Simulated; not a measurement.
# By hand: energy of one form of BP over another

Consider the energy of one form of BP over another. The value is E(A) − E(B), in meV per atom.

A: BP (P4₂/mnm), 8 atoms in the cell; this is a structure built by hand that this text hasn't matched to a measured one.
```
CELL_PARAMETERS angstrom
      0.00000     0.00000     3.20557
      5.56830     0.00000     0.00000
      0.00000     5.56830     0.00000
ATOMIC_POSITIONS crystal
  B  0.00000 0.17830 0.17830
  B  0.00000 0.82170 0.82170
  P  0.00000 0.81938 0.18062
  P  0.00000 0.18062 0.81938
  P  0.50000 0.68062 0.68062
  P  0.50000 0.31938 0.31938
  B  0.50000 0.32170 0.67830
  B  0.50000 0.67830 0.32170
```

B: BP (Pm-3n), 12 atoms in the cell; this is a structure built by hand that this text hasn't matched to a measured one.
```xyz
12
Lattice="5.5932 0.0000 0.0000 0.0000 5.5932 0.0000 0.0000 0.0000 5.5932" Properties=species:S:1:pos:R:3 pbc="T T T"
B      1.3983     0.0000     2.7966
B      4.1949     0.0000     2.7966
B      2.7966     1.3983     0.0000
B      2.7966     4.1949     0.0000
B      0.0000     2.7966     1.3983
B      0.0000     2.7966     4.1949
P      0.0000     1.3983     2.7966
P      0.0000     4.1949     2.7966
P      1.3983     2.7966     0.0000
P      4.1949     2.7966     0.0000
P      2.7966     0.0000     4.1949
P      2.7966     0.0000     1.3983
```

Setting: static, neutral cells (PAW) whose structures rest at the PBE level. The program runs with its default PAW set. Other levels take these structures. The lattices are those relaxed with PBE, so at other levels the solids can be strained, which adds to the spread. A dispersion term (D3(BJ), or D4 for r2SCAN) was computed beside these levels and is taken off wherever the name lacks it. No phonons were computed, so the higher form may be unstable once its symmetry is let go.

Total energies of the cells in eV, at zero smearing width. They compare only within one column; the weights balance every element.

```json
[
 {"cell": "A: BP (P4₂/mnm)", "atoms": "8", "weight": "+3/2", "PBE": "-3648.70645", "r2SCAN+D4": "-3666.54974"},
 {"cell": "B: BP (Pm-3n)", "atoms": "12", "weight": "−1", "PBE": "-5471.22598", "r2SCAN+D4": "-5497.35882"}
]
```

PBE: 3/2 × (-3648.70645) − (-5471.22598) = -1.834 eV; dividing by 12 atoms gives -153 meV/atom.

r2SCAN+D4: 3/2 × (-3666.54974) − (-5497.35882) = -2.466 eV; dividing by 12 atoms gives -205 meV/atom.

What follows from the PBE value: Against the thermal energy at 300 K, k_BT = 25.9 meV, the difference of 152.8 meV per atom is 5.9 k_BT. To turn the order at 1000 K, where k_BT = 86.2 meV, the higher one would need 1.8 k_B per atom more entropy.
